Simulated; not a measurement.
# BAs: energy against strain

BAs (zinc blende, F-43m, 13.904 Å³/atom at rest) under an equal strain ε in the (001) plane with the normal axis free, as in a coherent film. PBE in a plane-wave DFT program (PAW, default set), 420 eV, 12×12×12 Γ-centred mesh, Fermi-Dirac smearing 0.05 eV; ions are relaxed within the symmetry of each cell.

Here s stands for strain and y for E less E0.

```csv
strain (%),E less E0 (meV/atom)
-3.00,?
-1.50,6.08
-1.00,2.68
-0.50,0.67
0.00,0.00
0.50,0.65
1.00,2.55
1.50,5.67
```

Fit y of the 7 rows that show it with a parabola. Least squares gives y = 0.005 - 0.1079·s + 2.6090·s². Residuals (row less fit): 0.043, -0.042, -0.041, -0.005, 0.047, 0.044, -0.043; standard error 0.053 (degrees of freedom: 4). Twice the quadratic coefficient over the volume, 2 × 2.6090 meV × 10⁴ × 0.1602 / 13.904 Å³, is twice the biaxial elastic modulus of this plane = 601 ± 5 GPa.

Task: What does the fit predict for y at s = -3.00, and how far is the calculated value from it?

Result: y = 0.005 - 0.1079 × (-3.0) + 2.6090 × (-3.0)² = 23.810 meV/atom. The calculation gives 25.09 meV/atom, 1.280 meV/atom above the prediction (5.1 % of the range of y in the table). The row lies outside the fitted rows, so this is an extrapolation. From the scatter of the fitted rows alone, a prediction at this place has a standard error of 0.203 meV/atom, so the miss is 6.3 times that.

One order more, fitted to all 13 runs of the series, follows each within 0.01, so the miss is the next term of a smooth law. Rows are the converged runs of the series near zero and its far end; series whose fitted rows scatter by over a few per cent of the range, as at a crossing or softening among them, aren't shown in this form. Most that stay on the fit to the last digits aren't either.
